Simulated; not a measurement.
**A computed series for SrCl2: response to strain**

Base system: SrCl₂ in the fluorite structure (space group Fm-3m, No. 225; a = 6.9078 Å). Axes: x, y, z lie along the cube axes.

Strains are applied to the cell and any free atomic positions relax.

The values are results of PBEsol, spin-orbit coupling left out, not measurements.

Notes on the quantities. pressure: mean of the normal stresses, compression positive.

```
change                            gap character   pressure  smallest direct gap
------------------------------  ---------------  ---------  -------------------
base                                          –   0.00 GPa              5.34 eV
uniaxial strain ε_zz = −3.00 %  indirect, M → X   1.26 GPa              5.18 eV
uniaxial strain ε_zz = −2.00 %  indirect, M → Γ   0.81 GPa              5.24 eV
uniaxial strain ε_zz = −1.00 %  indirect, M → Γ   0.39 GPa              5.29 eV
uniaxial strain ε_zz = −0.50 %  indirect, M → Γ   0.20 GPa              5.32 eV
uniaxial strain ε_zz = +0.50 %  indirect, X → Γ  -0.19 GPa              5.33 eV
uniaxial strain ε_zz = +1.00 %  indirect, X → Γ  -0.37 GPa              5.33 eV
uniaxial strain ε_zz = +1.50 %  indirect, X → Γ  -0.54 GPa              5.32 eV
uniaxial strain ε_zz = +2.00 %  indirect, X → Γ  -0.72 GPa              5.31 eV
uniaxial strain ε_zz = +2.50 %  indirect, X → Γ  -0.88 GPa              5.30 eV
```

Whether these cells are dynamically stable was not tested. k-point labels follow each cell's own Brillouin zone.
